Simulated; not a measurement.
Faces of bcc Na, relaxed in 1x1 cells (a = 4.200 Å):

Level of theory: PBE (plane waves to 420 eV, PAW).

```csv
face,γ (J/m²)
(100),0.23
(110),0.21
(111),0.25
(210),0.22
(211),0.23
(221),0.24
(310),0.23
(320),0.22
(332),0.25
```

Question: In the Wulff construction from these faces alone, with the rounded energies taken as exact, which appear on the equilibrium crystal, and with what shares of the area?

Answer: (110) 46 %, (210) 35 %, (211) 16 %, (100) 4 %. Cut off by their neighbours: (111), (221), (310), (320), (332). (111) misses by under 0.01 J/m². (221) misses by under 0.01 J/m². (310) misses by under 0.01 J/m². (320) misses by under 0.01 J/m². (332) misses by under 0.01 J/m². The area-weighted mean is 0.22 J/m². The energies lie so close together that their rounding alone can shift the shares by several points, and faces that miss this narrowly can't be ruled out on the real crystal.
